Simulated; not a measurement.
```yaml
crystal:
  lattice:
    - [6.99971, 0.00000, 0.00000]
    - [0.00000, 6.64291, 0.00000]
    - [0.00000, 0.00000, 15.92348]
  atoms:
    - { symbol: Al, position: [0.99445, 0.00906, 0.00158] }
    - { symbol: P, position: [0.99516, 0.37709, 0.00009] }
    - { symbol: Al, position: [0.67221, 0.50906, 0.00158] }
    - { symbol: P, position: [0.67150, 0.87709, 0.00009] }
    - { symbol: Al, position: [0.49445, 0.00906, 0.11733] }
    - { symbol: P, position: [0.49516, 0.37709, 0.11883] }
    - { symbol: Al, position: [0.17221, 0.50906, 0.11733] }
    - { symbol: P, position: [0.17150, 0.87709, 0.11883] }
    - { symbol: Al, position: [0.00491, 0.99776, 0.24055] }
    - { symbol: As, position: [0.99882, 0.37500, 0.24161] }
    - { symbol: Al, position: [0.66176, 0.49776, 0.24055] }
    - { symbol: As, position: [0.66785, 0.87500, 0.24161] }
    - { symbol: Al, position: [0.50178, 0.99871, 0.36919] }
    - { symbol: As, position: [0.49897, 0.37373, 0.36877] }
    - { symbol: Al, position: [0.16489, 0.49871, 0.36919] }
    - { symbol: As, position: [0.16770, 0.87373, 0.36877] }
    - { symbol: Al, position: [0.00073, 0.99909, 0.49573] }
    - { symbol: As, position: [0.99923, 0.37357, 0.49630] }
    - { symbol: Al, position: [0.66594, 0.49909, 0.49573] }
    - { symbol: As, position: [0.66744, 0.87357, 0.49630] }
    - { symbol: Al, position: [0.50073, 0.99909, 0.62319] }
    - { symbol: As, position: [0.49923, 0.37357, 0.62262] }
    - { symbol: Al, position: [0.16594, 0.49909, 0.62319] }
    - { symbol: As, position: [0.16744, 0.87357, 0.62262] }
    - { symbol: Al, position: [0.00178, 0.99871, 0.74973] }
    - { symbol: As, position: [0.99897, 0.37373, 0.75014] }
    - { symbol: Al, position: [0.66489, 0.49871, 0.74973] }
    - { symbol: As, position: [0.66770, 0.87373, 0.75014] }
    - { symbol: Al, position: [0.50491, 0.99776, 0.87837] }
    - { symbol: As, position: [0.49882, 0.37500, 0.87731] }
    - { symbol: Al, position: [0.16176, 0.49776, 0.87837] }
    - { symbol: As, position: [0.16785, 0.87500, 0.87731] }
```

Calculation: PBE (plane waves to 420 eV, PAW). Spin–orbit coupling is left out; PBE gaps are too small against experiment. Its k-point mesh 4×4×2, Fermi–Dirac width 0.01 eV.

**Question.** This cell holds two materials in layers. Name them, and give its gap.

**Answer.** A (11-20) superlattice of 2 layers of AlP and 6 of AlAs (both in the wurtzite type), in-plane lattice that of AlAs; the cell holds Al16P4As12 (AlP and AlAs held in this type, which need not be the stable form).
| Item | Result |
|---|---|
| PBE gap of the superlattice over the mesh and listed points off it | 1.74 eV |
